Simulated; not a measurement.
**Point defect Sn on the Ga site (broken-bond start) in beta Ga2O3**

Method: PBE, PAW (plane waves to 420 eV). The supercell holds 120 host sites (1×3×2 repeats of a cell of 20 atoms), with a 2×2×2 shifted k-point sampling for the final energies. Sites at the start: the Ga(2) site; started 0.95 Å off site, one bond broken. Finite-size correction: monopole term and site-potential alignment. Dielectric constants: PBE linear response of the host. Host gap at this level: 2.01 eV. A cell of this size leaves errors of a few tenths of an eV. PBE underestimates the host's gap, which shifts levels and can delocalise carriers. Spin–orbit coupling is left out. Each state is the lowest found from its start.

Formation energies E_f are given with the Fermi level at the valence-band maximum. Chemical conditions: O-rich (Δμ(Ga) = -4.56 eV, Δμ(Sn) = -4.88 eV, bounded by SnO2 (Pnnm); only phases computed here count, gases as isolated molecules at 0 K). Reference phases: Ga: alpha gallium, Sn: beta tin.

Charges with a result: +1, 0, −1. Others weren't obtained, and one of them could lie lower, also by skipping a charge.

```json
[
 {"charge": "+1", "moment (μB)": "not spin-polarised", "point group": "Cs", "largest move off a lattice site (Å)": "0.09", "image correction with alignment (eV)": "0.25", "E_f, O-rich (eV)": "-0.55"},
 {"charge": "0*", "moment (μB)": "quenched", "point group": "Cs", "largest move off a lattice site (Å)": "0.09", "image correction with alignment (eV)": "–", "E_f, O-rich (eV)": "–"},
 {"charge": "−1†", "moment (μB)": "not spin-polarised", "point group": "–", "largest move off a lattice site (Å)": "0.10", "image correction with alignment (eV)": "-0.05", "E_f, O-rich (eV)": "–"}
]
```

* At this level the carrier isn't localised at the defect: at charge 0 electrons occupy the conduction band. Such a state is shallow or no state of the defect, and this cell gives it no level.

† Not settled in this cell, so no level is given: charge −1: carriers not clearly localised, level within 0.1 eV of a band edge or past it.

Point groups are those of the whole cell at tolerances of 0.03 and 0.1 Å ("near" where only the looser one holds); none is given for unsettled states.

Starting moments that weren't kept: charge 0 began with 1 μB and ended with 0.0.

No other site or start that was run ended lower by more than 0.1 eV.

Flagged in the runs: a doubtful potential alignment, a host whose relaxation on this sampling wasn't shown to rest.
